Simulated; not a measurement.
# A computed series for LiBr: thickness series

Start from LiBr in the rock salt structure (space group Fm-3m, No. 225).

```
CELL_PARAMETERS angstrom
      0.00000     2.75554     2.75554
      2.75554     0.00000     2.75554
      2.75554     2.75554     0.00000
ATOMIC_POSITIONS crystal
  Br 0.00000 0.00000 0.00000
  Li 0.50000 0.50000 0.50000
```

Cartesian axes are those of the cell as printed.

Free-standing slabs (2 atom(s) a layer) normal to the z axis with 15 Å of vacuum; in-plane cell held at bulk.

Levels (PAW): PBE (420 eV, spin-orbit coupling left out); PBEsol (420 eV, no spin-orbit coupling).

The base cell above is that of PBE; each level relaxes its own structures.

| case | shift of the gap caused by the change, PBE | shift of the gap caused by the change, PBEsol |
|---|---|---|
| 1 layer | -0.41 eV | -0.39 eV |
| 2 layers | -0.06 eV | … |
| 3 layers | -0.09 eV | … |
| 4 layers | -0.05 eV | -0.06 eV |
| 5 layers | -0.05 eV | … |
| 6 layers | -0.05 eV | -0.06 eV |
| 7 layers | -0.05 eV | -0.06 eV |

Task: What belongs in the blanks?

Result: 
- 2 layers, shift of the gap caused by the change, PBEsol: -0.07 eV
- 3 layers, shift of the gap caused by the change, PBEsol: -0.08 eV
- 5 layers, shift of the gap caused by the change, PBEsol: -0.06 eV

The two levels differ by at most about 0.02 eV. Near ties aside, they put the cases in the same order.

Stability against distortions was not tested.
